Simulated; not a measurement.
# MgO: holes 1.0×10^21 cm⁻³

The parent structure is MgO in the rock salt structure (space group Fm-3m, No. 225; a = 4.254 Å).

One thing is altered: hole doping at 1.0×10^21 cm⁻³ (0.0192 per cell), with a uniform compensating background at fixed cell and a 300 K Fermi–Dirac width.

The values are results of PBE, PAW, 420 eV (spin-orbit coupling left out), not measurements. Settings: 31×31×31 k-points, 0.0259 eV Fermi–Dirac smearing.

```json
[
 {"quantity": "gap between the host's bands", "base": "4.46 eV", "changed": "4.50 eV", "shift": "+0.04 eV"},
 {"quantity": "gap character", "base": "direct at Γ", "changed": "direct at Γ", "shift": "–"},
 {"quantity": "Fermi level relative to the doped band's edge (positive inside the band; to 0.05 eV)", "base": "–", "changed": "+0.05 eV", "shift": "–"}
]
```

Final structure:

```xyz
2
Lattice="0.0000 2.1269 2.1269 2.1269 0.0000 2.1269 2.1269 2.1269 0.0000" Properties=species:S:1:pos:R:3 pbc="T T T"
O      0.0000     0.0000     0.0000
Mg     2.1269     2.1269     2.1269
```
Cell charge +0.019242.

Charged cell with a jellium background: band edges are those of the host's band count, and energies are not comparable with the neutral cell. Gaps are Kohn–Sham eigenvalue differences; semilocal functionals usually give less than the measured gap. Relaxations can't break the symmetry they start with, and stability was not tested.
